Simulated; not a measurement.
alpha quartz (0 0 1) on rock-salt MgO (1 1 1) (film strained to the substrate, started from cuts of the bulks and a machine-learned relaxation; metallic at this level, with no gap by band count; slabs Mg15O18 and Si6O10, which can lie off the formulas)

A periodic stack without vacuum, alpha quartz (0 0 1) on rock-salt MgO (1 1 1) (film strained to the substrate, started from cuts of the bulks and a machine-learned relaxation; metallic at this level, with no gap by band count; slabs Mg15O18 and Si6O10, which can lie off the formulas): substrate slab Mg15O18, film Si6O10, surface cells [[-1, 2], [-1, -1]] and [[1, 0], [0, 1]], film strained by +3.8 and +3.8 %, outermost planes O/O and Si/Si as cut, which need not be the usual terminations and can put a slab off its formula.

The start was prepared with a machine-learned potential, and the result is one local minimum, with the in-plane cell held and forces under 0.04 eV/Å; the film can end far from its bulk form.

Calculation: PBE (plane waves to 420 eV, PAW). Spin–orbit coupling is left out; the runs are not spin-polarised; PBE gaps are too small against experiment. Its k-point mesh 5×5×1, Fermi–Dirac width 0.05 eV.

* **interface area**: 23.5 Å²
* **period**: 23.56 Å
* **heights between the nearest atoms of the two slabs at the two interfaces**: 1.04 and 1.04 Å
* **O–Si contacts across the interfaces within 1.22 times the sum of covalent radii**: 4, mean 1.66 Å
* **Mg–Si contacts across the interfaces within 1.22 times the sum of covalent radii**: 2, mean 2.61 Å

```xyz
49
Lattice="5.2094 0.0000 0.0636 -2.6047 4.5116 -0.0427 -1.2173 1.5698 23.5438" Properties=species:S:1:pos:R:3 pbc="T T T"
Mg     0.8204     2.0349     1.9264
Mg     3.5238     0.5889     1.5781
Mg    -1.8648     3.4994     1.5702
Mg     1.6655     0.5198     4.2008
Mg     1.6512     3.5771     4.2280
Mg    -0.9829     2.0510     4.2011
Mg    -0.1203     3.5597     6.6584
Mg     2.4763     2.0581     6.6941
Mg    -0.1204     0.5544     6.6678
Mg     0.6931     2.0367     9.1613
Mg     0.7084     5.0923     9.1171
Mg    -1.8686     3.5662     9.0892
Mg    -0.9856     5.0278    11.7124
Mg     1.5387     3.5619    11.4274
Mg    -1.1649     2.1174    11.7833
O      1.6915     0.5469     0.9543
O      1.5429     3.4050     0.5373
O     -0.7393     2.1843     0.5104
O     -0.0672     3.5269     3.0447
O      2.5599     2.0806     3.0208
O     -0.1223     0.5327     2.9743
O      0.7641     2.0470     5.4392
O      3.3671     0.5536     5.4910
O     -1.8491     3.5624     5.4189
O      1.6018     0.5602     7.9070
O      1.5935     3.5554     7.9141
O     -1.0066     2.0646     7.8699
O     -0.2012     3.6028    10.3327
O      2.4814     2.0542    10.3865
O     -2.7835     5.0485    10.2384
O      0.6680     2.0785    12.4066
O      0.8164     4.9384    12.8104
O     -2.1109     3.7178    12.7786
Si     1.9687     4.3749    13.8705
Si    -0.7107     4.3733    17.5156
Si     0.6329     2.1397    15.7500
O      1.6079     1.2054    16.6698
O      1.5231     3.1978    14.9032
O     -0.4224     3.0277    16.6290
O     -2.7896     5.6365    14.7357
Si     1.8734     4.3824    19.3784
Si    -0.8265     4.4066    23.0234
Si     0.5104     2.1629    21.1547
O     -2.0130     4.0506    18.4319
O     -1.2769     5.6652    22.0898
O      1.5663     3.0458    20.2718
O      0.5921     4.6987    18.4306
O     -0.3800     3.2257    21.9954
O     -3.0686     5.7348    20.1965
```
